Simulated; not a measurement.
**GeO2: point defects**

Take a 12-atom supercell of GeO$_{2}$ in the rutile structure (space group P4_2/mnm, No. 136; a = 4.411 Å, c = 2.870 Å) at its relaxed geometry as the base.

One neutral defect a cell, atoms relaxed at fixed cell.

Computed with r2SCAN/PAW, without spin-orbit coupling.

```tsv
change	largest displacement of a host atom from its site in the perfect cell	pressure
perfect supercell	–	0.0 GPa
Ge vacancy	0.25 Å	[?]
O interstitial (started 1.67 Å from the nearest host atom)	[?]	[?]
Co on a Ge site (arrangement B)	0.01 Å	-3.7 GPa
Co on a Ge site, symmetric start (arrangement A)	0.01 Å	-3.7 GPa
```

Question: What belongs in the blanks?

Answer: 
- Ge vacancy, pressure: 5.4 GPa
- O interstitial (started 1.67 Å from the nearest host atom), largest displacement of a host atom from its site in the perfect cell: 0.20 Å
- O interstitial (started 1.67 Å from the nearest host atom), pressure: 16.4 GPa

The cell is small, so the values are those of an ordered compound at a high defect concentration; dilute-limit values will differ. Defects with a symmetric start kept the site's symmetry and may sit on a saddle; the others started slightly shaken. Seeded moments were not kept for O interstitial (started 1.67 Å from the nearest host atom). No Hubbard U is applied and the magnetic state is the run's own (CoGe3O8 magnetic); other magnetic orders, which need larger cells, were not tried and can change the gap.
